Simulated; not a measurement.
## Contacts of Ir

Plane-wave PAW runs of the program at PBE, 420 eV, without spin–orbit coupling and spin-polarised for magnetic metals alone: periodic stacks cut from bulk faces, the metal strained to the host (the tables give the mean of the two in-plane directions; on GaN these are -4.2 and +1.8%), one local minimum each, barriers from the potential line-up. PBE gaps are too small, so electron and hole barriers sum to less than measured.

| metal face | host face | atoms; faces of host | metal; metal's strain (%) |
|---|---|---|
| (1) Ir (001) | AlAs-zb (001) | 23; As/As | Ir/Ir; +4.6 |
| (2) Ir (001) | GaN-wz (110) | 60; GaN/GaN | Ir/Ir; -1.2 |
| (3) Ir (001) | GaP-zb (001) | 23; P/P | Ir/Ir; +0.6 |
| (4) Ir (001) | TiO2-ana (001) | 36; O/O | Ir/Ir; -1.9 |
| (5) Ir (001) | ZnSe-zb (001) | 23; Zn/Zn | Ir/Ir; +4.8 |

Q: Estimate the barriers.

A: 
| metal face | host face | atoms; faces of host | metal; metal's strain (%) | hole barrier (eV) | electron barrier (eV) |
|---|---|---|---|---|
| (1) Ir (001) | AlAs-zb (001) | 23; As/As | Ir/Ir; +4.6 | 1.30 | 0.20 |
| (2) Ir (001) | GaN-wz (110) | 60; GaN/GaN | Ir/Ir; -1.2 | 1.07 | 0.64 |
| (3) Ir (001) | GaP-zb (001) | 23; P/P | Ir/Ir; +0.6 | 1.11 | 0.46 |
| (4) Ir (001) | TiO2-ana (001) | 36; O/O | Ir/Ir; -1.9 | 2.08 | 0.04 |
| (5) Ir (001) | ZnSe-zb (001) | 23; Zn/Zn | Ir/Ir; +4.8 | 0.68 | 0.47 |
